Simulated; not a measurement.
Bond-angle distributions (per cent of the angles at each element, bins of 10°) of a relaxed model of amorphous In$_{6}$Ga$_{6}$Zn$_{14}$O$_{32}$ at 5.59 g/cm³. Computed with PBE, scalar-relativistic without spin-orbit coupling (plane waves to 420 eV, PAW).

It comes from a melt-quench run on a machine-learned potential (CHGNet), relaxed afterwards by DFT. O atoms were pushed apart under 1.9 Å during the dynamics, to hinder bonds among them. The hot cell started wider than the set density and was brought back towards it in steps. It is the lowest in DFT energy of 2 quenches. It is a model cell: composition and starting density were chosen by hand, and all elements were melted together. No dispersion term was used. A short ab initio anneal came between quench and relaxation. Its density started from a set value of 5.80 and ended at 5.59 g/cm³. The simulated quench (nominally 170 K/ps over its main leg) is rapid and tends to freeze in more defects than a deposited or slowly cooled glass has. One small periodic cell is one sample of the glass; other quenches scatter about these values. The volume was free in the relaxation, at fixed shape. Stress components on the final sampling reach 2.9 GPa.

Bonds are counted up to In-In 3.12 Å, In-Ga 2.90 Å, In-Zn 2.90 Å, In-O 2.74 Å, Ga-Ga 2.68 Å, Ga-Zn 2.68 Å, Ga-O 2.30 Å, Zn-Zn 2.68 Å, Zn-O 2.60 Å, O-O 1.58 Å. Two cations that share two anions don't count as bonded, nor two that share one unless they lie closer than In-In 3.04 Å, In-Ga 2.82 Å, In-Zn 2.82 Å, Ga-Ga 2.61 Å, Ga-Zn 2.61 Å, Zn-Zn 2.61 Å.

| angle (°) | at In | at Ga | at Zn |
|---|---|---|---|
| 50-60 | 0 | 0 | 0 |
| 60-70 | 0 | 0 | 0 |
| 70-80 | 20 | 0 | 7 |
| 80-90 | 19 | 20 | 19 |
| 90-100 | 16 | 14 | 18 |
| 100-110 | 12 | 30 | 19 |
| 110-120 | 7 | 14 | 8 |
| 120-130 | 9 | 11 | 13 |
| 130-140 | 3 | 5 | 7 |
| 140-150 | 4 | 2 | 3 |
| 150-160 | 3 | 2 | 3 |
| 160-170 | 4 | 2 | 2 |
| 170-180 | 4 | 0 | 2 |

They go with these counts of neighbours within the cut-offs, cation contacts included: In mean 5.5, most often 6; Ga mean 4.3, most often 4; Zn mean 4.4, most often 4.
